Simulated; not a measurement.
Given:

```xyz
4
Lattice="4.5763 0.0000 0.0000 -2.2881 3.9632 0.0000 0.0000 0.0000 7.4567" Properties=species:S:1:pos:R:3 pbc="T T T"
Mg     0.0000     2.6421     7.4539
Mg     2.2881     1.3211     3.7255
Te     0.0000     2.6421     2.7976
Te     2.2881     1.3211     6.5259
```

No spin polarisation.

0.406 holes added to each cell, a density of 3.0×10^21 cm⁻³, with a uniform compensating background at fixed cell and a 300 K Fermi–Dirac width.

Level of theory: r2SCAN, PAW, 500 eV (no spin-orbit coupling). k-mesh 15×15×8 (Γ-centred); smearing 0.0259 eV (Fermi–Dirac).

What is the computed gap character?

Direct at Γ.

Estimate the gap between the host's bands.

3.28 eV.

Charged cell with a jellium background: band edges are those of the host's band count, energies are not comparable with the neutral cell, and many-body gap narrowing is missing. Spin-orbit coupling, missing from the scalar runs, can matter with Te. No phonon test of stability was made. The cell was made from MgTe in the wurtzite structure (space group P6_3mc, No. 186) by this change: holes 3.0×10^21 cm⁻³.
